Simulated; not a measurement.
A calculation on tetragonal perovskite PbTiO3 returned lattice constant a 3.873 Å, lattice parameter c 4.024 Å.

For reference: lattice constant a 3.88 Å (measured, 0 K, extrapolated to 0 K; as tabulated in Zhang et al. (2017), arXiv:1702.04817); lattice parameter c 4.155 Å (measured, 0 K, extrapolated to 0 K; as tabulated in Zhang et al. (2017), arXiv:1702.04817).

Q: Which level of theory produced these numbers?
(A) PBEsol
(B) PBE0
(C) rVV10
(D) PBEsol-D3(BJ)

A: D, PBEsol-D3(BJ)

The others give: PBEsol 3.860 Å, 4.263 Å; rVV10 3.879 Å, 4.531 Å; PBE0 3.809 Å, 4.665 Å.

Unless a cell is named, each level is at its own relaxed cell (PBE0 13.54, PBEsol 12.70, PBEsol-D3(BJ) 12.07, rVV10 13.64 Å³/atom).

The program's density-functional and Hartree–Fock values are scalar-relativistic unless marked +SOC, with PAW data made under PBE.
